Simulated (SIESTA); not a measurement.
Short convergence ladders for the (110) slab of InSb (cut from a parent of space group no. 216; 8 atoms in the cell)

```
CELL_PARAMETERS angstrom
      6.46056     0.00000     0.00000
      0.00000     4.56831     0.00000
      0.00000     0.00000    20.85240
ATOMIC_POSITIONS crystal
  In 0.00000 0.25000 0.44523
  In 0.50000 0.75000 0.33569
  In 0.00000 0.25000 0.66431
  In 0.50000 0.75000 0.55477
  Sb 0.25000 0.25000 0.33569
  Sb 0.75000 0.75000 0.44523
  Sb 0.25000 0.25000 0.55477
  Sb 0.75000 0.75000 0.66431
```

Base method: SIESTA with LDA PW92, numerical atomic orbitals DZP, PseudoDojo LDA standard norm-conserving potentials (rewritten from UPF to PSML).

Base settings: XC.functional = LDA; XC.authors = PW92; potentials = PseudoDojo LDA standard; PAO.BasisSize = DZP; PAO.EnergyShift = 0.01 Ry; MeshCutoff = 300 Ry; kgrid.MonkhorstPack = 2 3 1; OccupationFunction = FD; ElectronicTemperature = 0.01 eV; MaxSCFIterations = 150.

**The vacuum**

The mesh stays at the base's, so the ladder's end is converged at best in this setting alone.

Only quantities that move along the ladder and can be compared are tabulated; forces are left out, as grid noise moves with the cell; the gap is left out on so coarse a mesh.

```tsv
vacuum between outermost atoms (Å)	free energy less the last step's (meV/atom)
3.0	-203.73
4.0	-59.57
5.0	-15.67
6.0	-1.79
7.0	0.18
8.0	-0.09
10.0	-0.02
12.0	0.00
14.0	0.00
17.0	0.00
20.0	0.00
25.0	0.00
30.0	0.00
```

Smallest vacuum between outermost atoms (Å) that holds the free energy within 5 meV/atom of the last step, with all finer ones: 6.0; the step before is off by 16 meV/atom.

**The k-point mesh**

Only quantities that move along the ladder and can be compared are tabulated.

| kgrid.MonkhorstPack | free energy less the last step's (meV/atom) | largest difference of a force vector from the last step's (eV/Å) |
|---|---|---|
| 1 2 1 | 122.51 | 0.458 |
| 2 2 1 | 138.03 | 0.269 |
| 2 3 1 | 40.54 | 0.070 |
| 3 4 1 | 13.40 | 0.046 |
| 3 5 1 | 6.11 | 0.031 |
| 4 5 1 | 4.06 | 0.023 |
| 5 6 1 | 1.52 | 0.014 |
| 5 7 1 | 0.55 | 0.009 |
| 6 9 1 | 0.12 | 0.002 |
| 7 10 1 | 0.09 | 0.001 |
| 8 12 1 | 0.00 | 0.001 |
| 10 14 1 | 0.00 | 0.000 |

Coarsest kgrid.MonkhorstPack that holds the forces within 0.01 eV/Å of the last step, with all finer ones: 5 7 1; the step before is off by 0.014 eV/Å.

Coarsest kgrid.MonkhorstPack that holds the free energy within 2 meV/atom of the last step, with all finer ones: 5 6 1; the step before is off by 4.1 meV/atom.

On the base run: the starting cell has typed, rounded lattice constants, without a prior relaxation at this level. The slab is cut from that crystal, and its faces are unrelaxed. Its lattice was rescaled by up to half a per cent. Values carry the incompleteness of an atom-centred basis.

Left out of this page: 1 run of the series outside the window shown, repeating another row's setting, or not comparable.
